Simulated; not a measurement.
## Pressure series in CsSnI3

Start from CsSnI$_{3}$ in the cubic perovskite structure (space group Pm-3m, No. 221; a = 6.224 Å).

Cell and atoms are relaxed at each pressure.

The values are results of r2SCAN, no spin-orbit coupling, not measurements.

| variant | band gap | shortest interatomic distance |
|---|---|---|
| base | 0.46 eV | 3.112 Å |
| pressure −2 GPa | 1.14 eV | 3.294 Å |
| pressure −1 GPa | 0.76 eV | 3.182 Å |
| pressure 3 GPa | zero | 2.982 Å |
| pressure 7 GPa | zero | 2.879 Å |
| pressure 15 GPa | zero | 2.754 Å |
| pressure 30 GPa | zero | 2.620 Å |
| pressure 50 GPa | zero | 2.515 Å |
| pressure 75 GPa | zero | ___ |
| pressure 100 GPa | zero | 2.363 Å |

Complete the table.


- pressure 75 GPa, shortest interatomic distance: 2.427 Å

A case with no gap was solved on a k-mesh chosen for an insulator, which is coarse for it. With I present, leaving out spin-orbit coupling can change the band edges. Load acts through the strain it causes; cell and atoms are relaxed under it. Whether these cells are dynamically stable was not tested. No other phases were tried under pressure. All final runs are without spin polarisation. Many cubic perovskites are stable only at high temperature; tilts and polar distortions were not tested. A zero or small gap of CsSnI3 under pressure 3 GPa, CsSnI3 under pressure 7 GPa, CsSnI3 under pressure 15 GPa and CsSnI3 under pressure 30 GPa can be the functional's error rather than a property of the material.
